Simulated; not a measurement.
ZnSiP2: response to strain

Base system: ZnSiP₂ in the chalcopyrite structure (space group I-42d, No. 122; a = 5.4185 Å, c = 10.5397 Å). Axes: x, y, z lie along a, b, c of the conventional cell.

Strains are applied to the cell, with a and b held fixed, and any free atomic positions relax. Band edges are the extremes among sampled k-points; a lower conduction minimum between them could shift the strain at which the gap turns indirect.

Level of theory: PBE, PAW, 420 eV (spin-orbit coupling left out).

Computed cases, in order: the unstrained base; uniaxial strain ε_zz = +0.75 %; uniaxial strain ε_zz = +1.50 %; uniaxial strain ε_zz = +2.25 %; uniaxial strain ε_zz = +3.00 %.

Question: Between which two neighbouring cases does the gap, as read from the sampled k-points, turn between direct and indirect?

Answer: Between uniaxial strain ε_zz = +0.75 % (1.43 eV, direct at Γ) and uniaxial strain ε_zz = +1.50 % (1.46 eV, indirect, Γ → M–S (33 % along)). The whole series: the unstrained base: 1.36 eV, direct at Γ; uniaxial strain ε_zz = +0.75 %: 1.43 eV, direct at Γ; uniaxial strain ε_zz = +1.50 %: 1.46 eV, indirect, Γ → M–S (33 % along); uniaxial strain ε_zz = +2.25 %: 1.48 eV, indirect, Γ → M–S (33 % along); uniaxial strain ε_zz = +3.00 %: 1.49 eV, indirect, Γ → M–S (33 % along).

Whether these cells are dynamically stable was not tested.
